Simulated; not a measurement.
**Ta₄GaSe₈ (space group F-43m, No. 216)**

```cif
data_GaSe8Ta4
_chemical_formula_sum 'Ta4 Ga1 Se8'
_space_group_name_H-M_alt 'P 1'
_space_group_IT_number 1
_cell_length_a 7.30966
_cell_length_b 7.30966
_cell_length_c 7.30966
_cell_angle_alpha 60.000
_cell_angle_beta 60.000
_cell_angle_gamma 60.000
loop_
_space_group_symop_operation_xyz
  'x, y, z'
loop_
_atom_site_label
_atom_site_type_symbol
_atom_site_fract_x
_atom_site_fract_y
_atom_site_fract_z
_atom_site_occupancy
Ta1 Ta 0.69241 0.10253 0.10253 1
Ta2 Ta 0.10253 0.10253 0.10253 1
Ta3 Ta 0.10253 0.10253 0.69241 1
Ta4 Ta 0.10253 0.69241 0.10253 1
Ga1 Ga 0.50000 0.50000 0.50000 1
Se1 Se 0.41004 0.86332 0.86332 1
Se2 Se 0.86332 0.86332 0.86332 1
Se3 Se 0.86332 0.86332 0.41004 1
Se4 Se 0.86332 0.41004 0.86332 1
Se5 Se 0.90772 0.36409 0.36409 1
Se6 Se 0.36409 0.36409 0.36409 1
Se7 Se 0.36409 0.36409 0.90772 1
Se8 Se 0.36409 0.90772 0.36409 1
```

Computed with PBEsol, no spin-orbit coupling. Settings: 7×7×7 k-points, 0.05 eV Fermi–Dirac smearing.

| Property | Value |
|---|---|
| Volume per atom | 21.24 Å³ |
| Density | 8.57 g/cm³ |
| Band gap | zero |
| Total energy | -6644.073 eV/atom (σ→0; compares only within this code and set-up) |

No phonon test of stability was made. The final runs are not spin-polarised. An odd electron count without spin: Ta4GaSe8.
